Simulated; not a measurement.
The (10-10) surface of rhombohedral LaAlO3 in its 1x1 cell (cut with top plane 2 O, bottom plane 2 O), outermost plane spacing 0.60 Å in the ideal cut (in the relaxation 4 La–O bonds broke)

Calculation: r2SCAN, at the PBE geometry (plane waves to 500 eV, PAW).

Set-up: 80 atoms, Al16La16O48, 12.1 Å thick at the start; mesh 5x2x1; 0.025 eV smearing; dipole correction on; single point; on the structure that PBE left under its start's symmetry; no spin, no spin-orbit, no U.

The surface energy (mean of both faces) is 1.57 J/m² and the ionisation potential (bulk valence edge below the top vacuum level) is 6.54 eV. The cost is very roughly 14 core-minutes.
